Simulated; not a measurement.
Step 2 of the relaxation of W vacancy + N interstitial in bcc W, charge 0: positions (Å) and forces (eV/Å). The numbers are results of PBE, PAW (plane waves to 420 eV), not measurements. 4×4×4 shifted k-points, no spin polarisation. The relaxation began from host sites. No random moves were made, so the site's symmetry is held. Other starts of this defect can end lower.

```
54
Lattice="9.5529 0.0000 0.0000 0.0000 9.5529 0.0000 0.0000 0.0000 9.5529" Properties=species:S:1:pos:R:3:forces:R:3 pbc="T T T"
W      1.5037     1.5345     1.5345    0.3640   -0.2665   -0.2665
W     -0.0590     0.0000     3.2188    0.5920    0.0000   -0.4307
W      1.6007     1.6034     4.7764   -0.0980   -0.2078    0.0000
W     -0.0590     0.0000     6.3341    0.5920    0.0000    0.4307
W      1.5037     1.5345     8.0183    0.3640   -0.2665    0.2665
W     -0.0590     3.2188     0.0000    0.5920   -0.4307    0.0000
W      1.6007     4.7764     1.6034   -0.0980    0.0000   -0.2078
W     -0.0056     3.1723     3.1723    0.1099    0.1725    0.1725
W      1.5749     4.7764     4.7764    0.0864    0.0000    0.0000
W     -0.0056     3.1723     6.3806    0.1099    0.1725   -0.1725
W      1.6007     4.7764     7.9495   -0.0980    0.0000    0.2078
W     -0.0590     6.3341     0.0000    0.5920    0.4307    0.0000
W      1.5037     8.0183     1.5345    0.3640    0.2665   -0.2665
W     -0.0056     6.3806     3.1723    0.1099   -0.1725    0.1725
W      1.6007     7.9495     4.7764   -0.0980    0.2078    0.0000
W     -0.0056     6.3806     6.3806    0.1099   -0.1725   -0.1725
W      1.5037     8.0183     8.0183    0.3640    0.2665    0.2665
W      3.3792     0.0000     0.0000    0.1755    0.0000    0.0000
W      4.7825     1.6077     1.6077   -0.0116   -0.0990   -0.0990
W      3.1793     0.0000     3.1750   -0.1895    0.0000    0.0400
W      4.7846     1.5848     4.7764   -0.0681    0.0780    0.0000
W      3.1793     0.0000     6.3779   -0.1895    0.0000   -0.0400
W      4.7825     1.6077     7.9452   -0.0116   -0.0990    0.0990
W      3.1793     3.1750     0.0000   -0.1895    0.0400    0.0000
W      4.7846     4.7764     1.5848   -0.0681    0.0000    0.0780
W      3.1758     3.1783     3.1783    0.0475    0.0285    0.0285
W      4.7800     4.7764     4.7764   -0.0783    0.0000    0.0000
W      3.1758     3.1783     6.3746    0.0475    0.0285   -0.0285
W      4.7846     4.7764     7.9681   -0.0681    0.0000   -0.0780
W      3.1793     6.3779     0.0000   -0.1895   -0.0400    0.0000
W      4.7825     7.9452     1.6077   -0.0116    0.0990   -0.0990
W      3.1758     6.3746     3.1783    0.0475   -0.0285    0.0285
W      4.7846     7.9681     4.7764   -0.0681   -0.0780    0.0000
W      3.1758     6.3746     6.3746    0.0475   -0.0285   -0.0285
W      4.7825     7.9452     7.9452   -0.0116    0.0990    0.0990
W      6.4236     0.0000     0.0000    0.3704    0.0000    0.0000
W      7.9915     1.5768     1.5768   -0.4932    0.1141    0.1141
W      6.3767     0.0000     3.1715   -0.1719    0.0000    0.1415
W      7.9574     1.6009     4.7764   -0.0493   -0.0145    0.0000
W      6.3767     0.0000     6.3814   -0.1719    0.0000   -0.1415
W      7.9915     1.5768     7.9761   -0.4932    0.1141   -0.1141
W      6.3767     3.1715     0.0000   -0.1719    0.1415    0.0000
W      7.9574     4.7764     1.6009   -0.0493    0.0000   -0.0145
W      6.3795     3.1767     3.1767   -0.1221    0.1680    0.1680
W      7.9686     4.7764     4.7764   -0.1723    0.0000    0.0000
W      6.3795     3.1767     6.3761   -0.1221    0.1680   -0.1680
W      7.9574     4.7764     7.9519   -0.0493    0.0000    0.0145
W      6.3767     6.3814     0.0000   -0.1719   -0.1415    0.0000
W      7.9915     7.9761     1.5768   -0.4932   -0.1141    0.1141
W      6.3795     6.3761     3.1767   -0.1221   -0.1680    0.1680
W      7.9574     7.9519     4.7764   -0.0493    0.0145    0.0000
W      6.3795     6.3761     6.3761   -0.1221   -0.1680   -0.1680
W      7.9915     7.9761     7.9761   -0.4932   -0.1141   -0.1141
N      1.3395     0.0000     0.0000   -0.0204    0.0000    0.0000
```

The cell's energy here lies 0.16 eV above the relaxed end, reached after 6 steps.
